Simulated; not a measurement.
A working input for a sheet of TiSe₂ (3 atoms in the cell) (DFT, PBEsol, plane waves, default PAW files made with PBE):

Input:
```yaml
# TiSe2
crystal:
  lattice:
    - [3.638798, 0.000000, 0.000000]
    - [-1.819399, 3.151292, 0.000000]
    - [0.000000, 0.000000, 16.940023]
  atoms:
    - { symbol: Ti, position_ang: [0.000000, 0.000000, 8.470012] }
    - { symbol: Se, position_ang: [-0.000002, 2.100862, 9.940016] }
    - { symbol: Se, position_ang: [1.819401, 1.050430, 7.000007] }
kpoints:
  mp_grid: { grid: [10, 10, 1] }
hamiltonian:
  xc: pbesol
  pseudopotentials: { kind: paw }
scf:
  occupations: { method: gaussian, width: 0.05 eV }
output:
  forces: true
  eigenvalues: true
  stress: true
```

The run converged in 7 iterations: free energy E − TS (on the zero of these files) -13325.5387 eV; Fermi level (on the code's own zero) -0.39 eV; pressure averaged over the cell with its vacuum -1.22 GPa; largest force (vector length) 0.062 eV/Å. Each of these slips is then made, one at a time:

(1)
```diff
+  convergence: { dr2_threshold: 1.0e-02 eV }
```

(2)
```diff
-    - { symbol: Se, position_ang: [-0.000002, 2.100862, 9.940016] }
+    - { symbol: se, position_ang: [-0.000002, 2.100862, 9.940016] }
```

(3) The atoms keep their fractional positions, so their `position_ang` values are scaled along with the cell (those lines are not shown):
```diff
-    - [3.638798, 0.000000, 0.000000]
-    - [-1.819399, 3.151292, 0.000000]
-    - [0.000000, 0.000000, 16.940023]
+    - [6.876332, 0.000000, 0.000000]
+    - [-3.438166, 5.955079, 0.000000]
+    - [0.000000, 0.000000, 32.012004]
```

Task: How does each altered input end?

Result: 
(1) A convergence threshold that is too loose. The run converged in 6 iterations, and against the sound input the free energy is nearly the same (within 1 meV/atom) and the largest force stays at 0.062 eV/Å. The full log also holds (shortened here): “iter 3 did not close the SCF: its close was put off for the readings that it lacked (scf_convergence_deferred on its scf_iter line)” and “iter 4 did not close the SCF: its close was put off for the readings that it lacked (scf_convergence_deferred on its scf_iter line)”.

(2) A mistyped element symbol. The program stopped before any SCF iteration.
```
Error: YAML parse error: error: line 9 column 17: `se` is not an element symbol (H … Og, case-exact)
  --> <input>:9:17
   |
 7 |   atoms:
 8 |     - { symbol: Ti, position_ang: [0.000000, 0.000000, 8.470012] }
 9 |     - { symbol: se, position_ang: [-0.000002, 2.100862, 9.940016] }
   |                 ^ `se` is not an element symbol (H … Og, case [...]
```

(3) Cell lengths in the wrong unit (bohr against Å). The run converged in 31 iterations without an error; against the sound input the free energy goes up by 5.11 eV/atom and the largest force goes from 0.062 to 0.811 eV/Å.

The starting cell was generated: these elements placed on a structure prototype, without a prior relaxation; it need not be a known phase or ordering of this composition. Its lattice was rescaled in the plane by a random factor within 2.5 % of one. Spin polarisation is off, so a magnetic state, if there is one, cannot be reached.

Left out of this page: 3 runs of the series outside the window shown, repeating another row's setting, or not comparable.
